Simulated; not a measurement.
## Effect of pressure 30 GPa on hypothetical fluorite HfGe2

The reference is HfGe2 in the fluorite structure (space group Fm-3m, No. 225; a = 6.357 Å; a hypothetical phase, not in the database extracts checked).

Now apply this change: cell and atoms relaxed at a pressure of 30 GPa.

All numbers come from PBEsol/PAW, spin-orbit coupling left out, earlier PAW set. Γ-centred 13×13×13 mesh, Fermi–Dirac width 0.05 eV.

Lattice parameter a: 5.902 Å (base 6.357 Å)
Shortest interatomic distance: 2.556 Å (base 2.753 Å)
Enthalpy H = E + PV relative to the base's energy: +3.54 eV/atom
Band gap: zero (base zero)

Load acts through the strain it causes; cell and atoms are relaxed under it. Whether these cells are dynamically stable was not tested. No other phases were tried under pressure. The final runs are not spin-polarised. The density of states at the Fermi level is moderate: 0.74 states/eV per atom (base 0.78).
